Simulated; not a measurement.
Consider ZnTe in the zinc blende structure (space group F-43m, No. 216).

```yaml
crystal:
  lattice:
    - [0.00000, 3.05735, 3.05735]
    - [3.05735, 0.00000, 3.05735]
    - [3.05735, 3.05735, 0.00000]
  atoms:
    - { symbol: Te, position: [0.75000, 0.75000, 0.75000] }
    - { symbol: Zn, position: [0.00000, 0.00000, 0.00000] }
```

Cartesian axes are those of the cell as printed.

All numbers come from Kohn–Sham DFT with the r2SCAN functional, run with PAW and 500 eV plane waves, no spin-orbit coupling, earlier PAW set.

Base values:

The electron mass is 0.11 mₑ (at Γ) and the band gap is 1.78 eV. The valence-band top at Γ is 0.00, 0.00, 0.00 eV.

Modification: the cell is compressed by 5.35 % along y with no lateral relaxation; the atoms relax in the strained cell.

Task: Predict the new electron mass, band gap, hole mass and valence-band top at Γ.

Result: The electron mass (principal values) changes from 0.11 mₑ (at Γ) to 0.12 mₑ (at Γ); the band gap goes up by 0.14 eV, from 1.78 eV to 1.92 eV; the hole mass (principal values) comes out as 0.12, 0.40, 0.40 mₑ (at Γ); the valence-band top at Γ (three highest levels, from the VBM) goes from 0.00, 0.00, 0.00 eV to 0.00, -0.20, -0.20 eV.

With Te present, leaving out spin-orbit coupling can change the band edges. Masses are band curvatures over ±0.01 Å⁻¹ around the edge. One number stands for values within 4 % of each other. Stability against distortions was not tested.
